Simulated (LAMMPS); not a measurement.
System: a melt made from Cu (fcc), 2048 atoms, at 750 K and 0 GPa, brought to that temperature within a few picoseconds.

Model: classical MD, pair style adp, file AlCu.adp, run in LAMMPS.

state found: largely crystallised from the melt: nearly all atoms have solid-like surroundings, though some still move slowly
density: 8.325 ± 0.005 g/cm³
volume per atom: 12.675 ± 0.008 Å³/atom
enthalpy per atom: -3.247 ± 0.002 eV/atom
first peak of g(r): 2.55 Å, height 4.1
coordination number: 12.2 (counted to 3.22 Å)
most common Cu-Cu-Cu angle: at the 3° bin centred on 58.5°, after smoothing over three bins (mean of all 97°)
mean frequency of the vibrational (phonon) density of states: 4.6 THz
cost: very roughly 15 core-minutes

Potential: file AlCu.adp of the LAMMPS distribution; its header cites Apostol and Mishin, Phys Rev B 83, 054116 (2011).

Caution: the melt was still crystallising during the constant-pressure average, so density, volume and enthalpy are means over a changing state, not equilibrium values of the liquid or the crystal. g(r), coordination, angles and vibrations come from the run at fixed volume that followed, where the pressure averaged about -2.2 GPa as the atoms packed more closely.

States go by the mean squared displacement: a species diffuses where it passes 1.5 Å², still rises and gives D over 1e-6 cm²/s; a crystal has left its structure where atoms lie 0.35 Å off their sites on average or a cubic box changes its shape by 3 %, or the axial ratios of another lie 8 % off the starting cell's, which the potential's own relaxation can also do.

Errors shown are sampling errors alone.
